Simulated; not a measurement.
Given:

Host crystal: rock-salt TiN, a metal or without a clear band gap (PBE).

End structure of SiH3 on the 1x1 (100) surface of rock-salt TiN (cut with top plane N + Ti), one in a 2x2 cell, started at the site 'top N':

```xyz
36
Lattice="6.0060 0.0000 0.0000 0.0000 6.0060 0.0000 0.0000 0.0000 25.5000" Properties=species:S:1:pos:R:3 pbc="T T T"
N      0.0000     0.0000     9.5196
N      0.0000     3.0030     9.5196
N      3.0030     0.0000     9.5196
N      3.0030     3.0030     9.5196
Ti     1.5015     1.5015     9.6874
Ti     1.5015     4.5045     9.6874
Ti     4.5045     1.5015     9.6874
Ti     4.5045     4.5045     9.6874
N      1.5015     1.5015    11.6639
N      1.5015     4.5045    11.6639
N      4.5045     1.5015    11.6639
N      4.5045     4.5045    11.6639
Ti     0.0000     0.0000    11.7209
Ti     0.0000     3.0030    11.7209
Ti     3.0030     0.0000    11.7209
Ti     3.0030     3.0030    11.7209
N      0.0086     0.0082    13.8394
N      0.0086     2.9948    13.8394
N      2.9938     0.0089    13.8449
N      2.9938     2.9941    13.8449
Ti     1.4952     1.5015    13.6672
Ti     1.4923     4.5045    13.7903
Ti     4.5148     1.5015    13.7911
Ti     4.5105     4.5045    13.8161
N      1.5511     1.5015    16.3595
N      1.5013     4.5045    15.9755
N      4.5049     1.5015    15.9610
N      4.4901     4.5045    16.0231
Ti    -0.0655    -0.0719    15.8385
Ti    -0.0655     3.0749    15.8385
Ti     3.0555    -0.0500    15.8178
Ti     3.0555     3.0530    15.8178
Si     1.0082     1.5015    17.9965
H      2.0724     1.5015    19.0534
H      0.1199     2.7141    18.2320
H      0.1199     0.2889    18.2320
```

Model: 36-atom slab, 6.5 Å thick at the start under the adsorbate (thin: gaps and levels are the slab's own), 5x5x1 mesh, Fermi-Dirac 0.1 eV, dipole correction, 16 atoms held, the rest relaxed; start symmetry kept, larger cells not searched; spin-polarised, no spin-orbit, no U, no dispersion correction. The starting moment vanished. At the end it is bonded to N + 2 Ti. In PBE it is, or lies within 0.03 eV of, the lowest of the starts that converged.

A negative adsorption energy means that the adsorbate is more stable on the surface than in its reference.

Task: Give the adsorption energy against SiH4(g) − ½ H2(g) at the level PBE.

Result: 0.19 eV

Task: Estimate the change of the step from the bottom to the top vacuum level, against the clean slab that PBE returns for this input.

Result: -0.018 eV

Task: What is the computed work function of the top face (PBE)?

Result: 2.79 eV

Task: Estimate the change of the work function that PBE returns for this input.

Result: -0.027 eV
